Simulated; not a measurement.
A junction of SrTiO3 and BaTiO3 (cubic perovskite type) with the (001) plane, the lattice of BaTiO3, an extra in-plane strain of -1 %, plain interfaces has a valence offset of -0.07 eV and a conduction offset of -0.12 eV (BaTiO3 less SrTiO3; cell of 4/4 layers).

Plane-wave PAW runs of the program at 420 eV without spin–orbit coupling: superlattices relaxed at PBE give the line-up of the potential, and HSE06 the edges of the strained bulks, on coarser meshes and at the points of PBE's edges. Conduction edges are the lowest valleys, and lattices are PBE's, which mostly lie over measured ones. Materials are held in the type named, stable or not, and perovskites are kept untilted and without net ferroelectric polarisation by symmetry, so that the strain only makes the cubic cells tetragonal. Real BaTiO3 under such compression would be polar.

The pair is picked from cases where an offset moves by 0.05 eV or more; larger jumps than 0.2 eV per 1 % of strain, or 0.6 eV, are left out as doubtful line-ups.

### Question
How do they change on going to an extra in-plane strain of -3 %, all else kept?

### Answer
The valence offset moves by +0.06 eV to -0.01 eV, and the conduction offset stays within 0.05 eV, at -0.13 eV.
